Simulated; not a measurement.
Cubic perovskite CsCaF₃ was calculated with PBEsol+SOC (PAW).

Numerical settings: plane-wave cutoff 520 eV, 8×8×8 k mesh, Fermi–Dirac smearing 0.01 eV, PAW data made under PBE.

Computed at the level's own relaxed cell.

Q: Estimate the pressure derivative B′ of the bulk modulus, lattice constant a and band gap that the calculation returns.

A: 
- pressure derivative B′ of the bulk modulus = 4.8
- lattice constant a = 4.493 Å
- band gap = 7.05 eV (direct)

Note: the relaxation could not lower the start's symmetry, so the cell can be a saddle point above a distorted one.

Computed values are for the static lattice.

It cost very roughly 10 core-minutes of CPU time.
